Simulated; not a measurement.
Start from Rh in the fcc (Cu type) structure (space group Fm-3m, No. 225; a = 3.8320 Å; relaxed with 0.1 eV smearing). Axes: x, y, z lie along the cube axes.

Method: PBE (PAW; 420 eV plane waves; no SOC).

Before the change:

```
Item                Value
---------------  --------
Volume per atom  14.07 Å³
```

It is then changed as follows: biaxial strain −2.08 %, plane normal [111], relaxed out of plane (Cartesian); in-plane vectors clamped, the third vector and the atoms free.

**Question.** What does the calculation give for the volume per atom after the change?

**Answer.** The volume per atom decreases by 0.424 Å³, from 14.07 Å³ to 13.64 Å³.

**Question.** Predict the new energy relative to the base.

**Answer.** The energy increases by 23 meV/atom.

**Question.** What happens to the in-plane stress?

**Answer.** The mean in-plane stress (compression positive) amounts to +13.3 GPa.

Stability against distortions was not tested. All final runs are without spin polarisation.
